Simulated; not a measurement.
# Response to strain in BaAg2GeS4

Take BaAg2GeS4 (space group I-42m, No. 121) as the base.

```
CELL_PARAMETERS angstrom
     -3.36319     3.36319     4.02520
      3.36319    -3.36319     4.02520
      3.36319     3.36319    -4.02520
ATOMIC_POSITIONS crystal
  Ge 0.50000 0.50000 0.00000
  Ag 0.75000 0.25000 0.50000
  Ag 0.25000 0.75000 0.50000
  S  0.53375 0.53375 0.38351
  S  0.46625 0.84976 0.00000
  S  0.15024 0.15024 0.61649
  S  0.84976 0.46625 0.00000
  Ba 0.00000 0.00000 0.00000
```

Cartesian axes are those of the cell as printed.

Strains are applied to the cell and any free atomic positions relax; under biaxial strain the out-of-plane vector relaxes too.

Method: PBEsol, scalar-relativistic without spin-orbit coupling.

Notes on the quantities. energy relative to the base: free energy F.

| case | width of the top valence band | energy relative to the base | hole mass | band gap | out-of-plane strain |
|---|---|---|---|---|---|
| base | 1.42 eV | 0 meV/atom | 0.77 mₑ along k, 0.42 mₑ across (at M) | 0.48 eV | – |
| biaxial strain −3.00 %, plane normal [001], relaxed out of plane | 1.08 eV | +11 meV/atom | 0.59 mₑ along k, 0.72 mₑ across (at M) | 0.92 eV | +6.12 % |
| biaxial strain −2.25 %, plane normal [001], relaxed out of plane | 1.22 eV | +6.3 meV/atom | 0.63 mₑ along k, 0.59 mₑ across (at M) | 0.79 eV | +4.35 % |
| biaxial strain −1.50 %, plane normal [001], relaxed out of plane | 1.30 eV | +2.9 meV/atom | 0.67 mₑ along k, 0.51 mₑ across (at M) | 0.68 eV | +2.73 % |
| biaxial strain −0.75 %, plane normal [001], relaxed out of plane | 1.34 eV | +0.7 meV/atom | 0.72 mₑ along k, 0.46 mₑ across (at M) | 0.57 eV | +1.27 % |

Masses are band curvatures over ±0.01 Å⁻¹ around the edge. Along k means along the line from Γ to the band edge. No phonon test of stability was made.
